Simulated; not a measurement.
Structures of equal composition on the (000-1) surface of 4H silicon carbide (C plane on top): (√3x√3)R30° B adatom at H3; (√3x√3)R30° B adatom at T4. The slabs share one bottom face, and each structure is named by its start. These are constructed structures in small cells; real faces may alloy, dewet or reconstruct in larger ones, and not all known structures of the face are among them. Slabs of about 11 Å, Fermi-Dirac smearing of 0.025 eV. Bottom of the slabs: H caps. Relaxed from the named starts with such symmetry as they have, on meshes of like density; energies extrapolated to zero smearing; spin only where a row says so; no spin-orbit coupling, no U. Brackets mark spin-polarised runs, whose order is one that fits the cell. Where a second, spin-polarised start was run, the lower counts.

Calculation: PBE (plane waves to 420 eV, PAW).

Problem. Rank these by energy per 1x1 cell (lowest first), as PBE gives it.

Solution. (√3x√3)R30° B adatom at H3 (0.000 eV, gap 1.90 eV on the mesh), (√3x√3)R30° B adatom at T4 (0.259 eV, gap 2.00 eV on the mesh)
